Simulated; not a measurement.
## Energy of SnGe (space group No. 129) less that of SnGe (space group No. 186), by level of theory

Both crystals are hypothetical ordered compounds: No. 129 has the litharge (PbO) structure, and No. 186 is the 4H polytype. No measured value is used here.

```
level (code)         value (meV/atom)
-------------------  ----------------
PBE                      146
PBEsol                    99
PBE-D3(BJ)                87
```

PBE-D3(BJ): a distance lies near a switch of the dispersion term, which can move the cell. Each level is taken at its own relaxed cell. The program's density-functional and Hartree–Fock values are scalar-relativistic unless marked +SOC, with PAW data made under PBE.

The program is a code for electronic structure.
